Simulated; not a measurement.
LiCl (rock salt), {100} plane, cut in the gap of 2.58 Å between ClLi and ClLi layers, slip along <100>. One fault in a tilted cell, atoms relaxed along the normal alone, height held. The relaxation kept the symmetry of its start, so a lower minimum of less symmetry isn't excluded. Γ-centred 7×7×2 mesh, Fermi-Dirac smearing of 0.05 eV. On the geometry relaxed with PBE (plane waves, PAW), PBE's highest fault energy of the shifts 1/6, 1/3, 1/2 and 2/3 is 0.62 J/m². Spin-orbit coupling is left out.

What does r2SCAN give on the same geometry, and which way does PBE differ? What does the single point cost against one with a GGA (PBEsol)?

0.66 J/m²: PBE lies below it by 7 %. The others differ from it by -33 % (LDA), -17 % (PBEsol). A single point costs under twice PBEsol's. r2SCAN is a yardstick, not the exact value, and runs at PBE's lattice, where the bulk stands at -3.5 GPa in LDA, -1.6 GPa in PBEsol, -0.7 GPa in r2SCAN.
